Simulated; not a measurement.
We look at the formation energy of TiPt (CsCl type, Pm-3m) from the elements. Reaction: Ti (hcp) + Pt (fcc) → TiPt (CsCl type). The sign is products less reactants. The value is per atom of the solid.

TiPt (CsCl type, Pm-3m), 2 atoms in the cell; this is a cell whose start was taken from, or built on, an entry of a structure database, and that this text hasn't matched to a measured one; spin state with PBE: run without spin, k-point mesh 16×16×16 on the run's own vectors.
```
PtTi
1.0
    3.18060     0.00000     0.00000
    0.00000     3.18060     0.00000
    0.00000     0.00000     3.18060
Ti Pt
1 1
Direct
  0.50000   0.50000   0.50000
  0.00000   0.00000   0.00000
```

Ti (hcp, P6₃/mmc), 2 atoms in the cell; spin state with PBE: run without spin, k-point mesh 24×24×14 on the run's own vectors. Conventional cell: a = b = 2.940 Å, c = 4.654 Å, α = β = 90.00°, γ = 120.00°.

Pt (fcc, Fm-3m), 1 atom in the cell, k-point mesh 26×26×26 on the run's own vectors. Conventional cell: a = 3.972 Å, b = 3.972 Å, c = 3.972 Å, α = 90.00°, β = 90.00°, γ = 90.00°.

Plane-wave PAW calculations with the program, its PAW set soft_1, cutoff 420 eV. The structures are at rest with PBE. Neutral cells; Fermi-Dirac smearing of at most 0.10 eV in the solids, energies taken to zero width. A dispersion term (D3(BJ), or D4 for r2SCAN) was computed beside these levels and is taken off wherever the name lacks it. Space groups of crystals are read within 0.01 Å. No zero-point or thermal terms. The runs are scalar-relativistic, without spin-orbit coupling.

Q: Estimate the value that PBE returns for this input.

A: -0.78 eV/atom, for Ti (hcp) + Pt (fcc) → TiPt (CsCl type).
